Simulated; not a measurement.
rock salt MgO, (001) cell, strained to ZnO +3.0% (held in plane at the lattice of ZnO strained by +3 %): strain +4.85 and +4.85 % in plane, -2.84 % along the normal after relaxing.

```
CELL_PARAMETERS angstrom
      3.15363     0.00000     0.00000
      0.00000     3.15363     0.00000
      0.00000     0.00000     4.13267
ATOMIC_POSITIONS crystal
  Mg 0.00000 0.00000 0.00000
  O  0.50000 0.50000 0.00000
  Mg 0.50000 0.50000 0.50000
  O  0.00000 0.00000 0.50000
```

Values marked by level come from PBE (plane waves to 420 eV, PAW); r2SCAN (plane waves to 500 eV, PAW); PBE with spin-orbit coupling (plane waves to 420 eV, PAW); HSE06 (plane waves to 420 eV, PAW); HSE06 with spin-orbit coupling (plane waves to 420 eV, PAW). Geometries and values that name no level are of the first. Values not marked SOC have no spin–orbit coupling; PBE gaps are too small against experiment. Its k-point mesh 10×10×8, Fermi–Dirac width 0.01 eV. HSE06 ran on meshes of its own (6×6×5, 5×5×4); its edges and gaps are taken over the mesh and over extra points off it, mostly where PBE has its edges.

All levels ran on one geometry.

```csv
level,mesh,gap (eV),valence edge over the mean potential (eV),conduction edge (eV)
PBE,10×10×8,3.79,4.35,8.14
r2SCAN,10×10×8,4.63,3.95,8.58
HSE06,6×6×5,…,…,…
PBE+SOC,10×10×8,3.78,4.36,8.14
HSE06+SOC,5×5×4,…,…,…
```

Q: Fill in the missing entries.

A: 
- HSE06, gap (eV): 5.42
- HSE06, valence edge over the mean potential (eV): 3.15
- HSE06, conduction edge (eV): 8.57
- HSE06+SOC, gap (eV): 5.41
- HSE06+SOC, valence edge over the mean potential (eV): 3.17
- HSE06+SOC, conduction edge (eV): 8.58
